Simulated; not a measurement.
We consider antifluorite Na₂Te, described by PBE-D3(BJ) (PAW).

Numerical settings: plane-wave cutoff 520 eV, scalar-relativistic PAW data made under PBE.

Computed at the level's own relaxed cell.

Give the computed volume per atom and lattice constant a.


- volume per atom: 30.78 Å³/atom
- lattice constant a: 7.175 Å

Note: the volume lies 5 % below that of the published cell.

Spin–orbit coupling is not included.

The computed numbers hold no vibrational or temperature effects.

Cost on a shared machine: roughly 40 core-seconds.
